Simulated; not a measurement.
# HfO2, carrier doping

Consider HfO2 in the fluorite structure (space group Fm-3m, No. 225; a = 5.058 Å).

Carriers are added at fixed cell with a uniform background; the Fermi–Dirac width is that of 300 K.

Calculations: unnamed code, r2SCAN, PAW, cutoff 500 eV, no spin-orbit coupling, no spin polarisation (whether the holes would order magnetically was not tested).

Notes on the quantities. Fermi level from band edge: Fermi level relative to the doped band's edge (positive inside the band; to 0.05 eV).

```tsv
hole density (10^21 cm⁻³)	Fermi level from band edge (eV)
1.5	0.15
5	?
10	0.55
20	0.70
```

Task: Fit E_F = C n^s, fitted as a line in log–log form (a parabolic band gives s = 2/3) to the rows shown and predict the withheld row.

Result: Least squares on the printed values gives C = 0.12 eV, s = 0.61 (largest residual 0.06 eV); this predicts 0.32 eV, and the run gives 0.35 eV, in agreement.

Charged cell with a jellium background: band edges are those of the host's band count, energies are not comparable with the neutral cell, and many-body gap narrowing is missing. Whether these cells are dynamically stable was not tested. This is not the structure that HfO2 has at room temperature and ambient pressure.
